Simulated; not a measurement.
Al on the Si site + C vacancy (Al_Si+V_C) in 6H silicon carbide (start: the Si(k) site; C(h) 1.89 Å away; 144-site cell, 2×2×1 shifted sampling). All values below come from PBE, PAW (plane waves to 420 eV). Total energies of the localised charge states, counted from that of charge +1, and their finite-cell corrections (for charge +1 a point-charge image term with alignment; both vanish for a neutral cell, so the small term at charge 0 is of another kind); the host's valence-band maximum lies at 9.344 eV on the cells' energy zero and its gap is 2.01 eV.

```json
[
 {"charge": "+1", "moment (μB)": "not spin-polarised", "E − E(first) (eV)": "0.000", "correction (eV)": "0.062"},
 {"charge": "0", "moment (μB)": "1.0", "E − E(first) (eV)": "10.782", "correction (eV)": "0.015"}
]
```

**Question.** Derive the transition levels above the valence-band maximum and say which of them are thermodynamic.

**Answer.** A level is the Fermi energy at which two charges have equal formation energy: ε(q/q′) = [E(q′) + corr(q′) − E(q) − corr(q)] / (q − q′) − E_VBM.
ε(+1/0) = [(10.782 + 0.015) − (0.000 + 0.062)] / 1 − 9.344 = 1.39 eV
Thermodynamic levels at least 0.1 eV inside the gap: (+1/0) at 1.39 eV. They hold to tenths of an eV in this cell. Charges with a result: +2, +1, 0. Others weren't obtained, and one of them could lie lower, also by skipping a charge. At charge +2 the carrier sat in host band states, shallow at most. The geometries come from one start. Flagged in the runs: a doubtful potential alignment, a host whose relaxation on this sampling wasn't shown to rest.
